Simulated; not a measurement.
```yaml
crystal:
  lattice:
    - [3.93647, 0.00000, 0.00000]
    - [0.00000, 3.93647, 0.00000]
    - [0.00000, 0.00000, 23.91206]
  atoms:
    - { symbol: Sr, position: [0.00000, 0.00000, 0.99951] }
    - { symbol: O, position: [0.50000, 0.50000, 0.99949] }
    - { symbol: Ti, position: [0.50000, 0.50000, 0.08187] }
    - { symbol: O, position: [0.50000, 0.00000, 0.08188] }
    - { symbol: O, position: [0.00000, 0.50000, 0.08188] }
    - { symbol: Sr, position: [0.00000, 0.00000, 0.16413] }
    - { symbol: O, position: [0.50000, 0.50000, 0.16414] }
    - { symbol: Ti, position: [0.50000, 0.50000, 0.24646] }
    - { symbol: O, position: [0.50000, 0.00000, 0.24646] }
    - { symbol: O, position: [0.00000, 0.50000, 0.24646] }
    - { symbol: Sr, position: [0.00000, 0.00000, 0.32878] }
    - { symbol: O, position: [0.50000, 0.50000, 0.32877] }
    - { symbol: Ti, position: [0.50000, 0.50000, 0.41104] }
    - { symbol: O, position: [0.50000, 0.00000, 0.41103] }
    - { symbol: O, position: [0.00000, 0.50000, 0.41103] }
    - { symbol: Sr, position: [0.00000, 0.00000, 0.49340] }
    - { symbol: O, position: [0.50000, 0.50000, 0.49342] }
    - { symbol: Ti, position: [0.50000, 0.50000, 0.57542] }
    - { symbol: O, position: [0.50000, 0.00000, 0.57445] }
    - { symbol: O, position: [0.00000, 0.50000, 0.57445] }
    - { symbol: Ba, position: [0.00000, 0.00000, 0.66095] }
    - { symbol: O, position: [0.50000, 0.50000, 0.66115] }
    - { symbol: Ti, position: [0.50000, 0.50000, 0.74646] }
    - { symbol: O, position: [0.50000, 0.00000, 0.74646] }
    - { symbol: O, position: [0.00000, 0.50000, 0.74646] }
    - { symbol: Ba, position: [0.00000, 0.00000, 0.83196] }
    - { symbol: O, position: [0.50000, 0.50000, 0.83176] }
    - { symbol: Ti, position: [0.50000, 0.50000, 0.91749] }
    - { symbol: O, position: [0.50000, 0.00000, 0.91846] }
    - { symbol: O, position: [0.00000, 0.50000, 0.91846] }
```

Calculation: PBE (plane waves to 420 eV, PAW). No spin–orbit coupling; the runs are not spin-polarised; PBE gaps are too small against experiment. Its k-point mesh 6×6×1, Fermi–Dirac width 0.01 eV.

Question: This cell holds two materials in layers. Name them, and give its gap.

Answer: A (001) superlattice of 4 unit cells of SrTiO3 and 2 of BaTiO3 (both in the cubic perovskite type), in-plane lattice that of SrTiO3; the cell holds Sr4O18Ti6Ba2 (BaTiO3 held in this type, which need not be the stable form; untilted and non-polar, as the cell's symmetry holds it, where a distortion can lie lower).
The strain of bulk BaTiO3 held on this lattice, in plane and along the normal is -2.06 %, then +1.61 %. The PBE gap of the superlattice over the mesh and listed points off it is 1.80 eV.
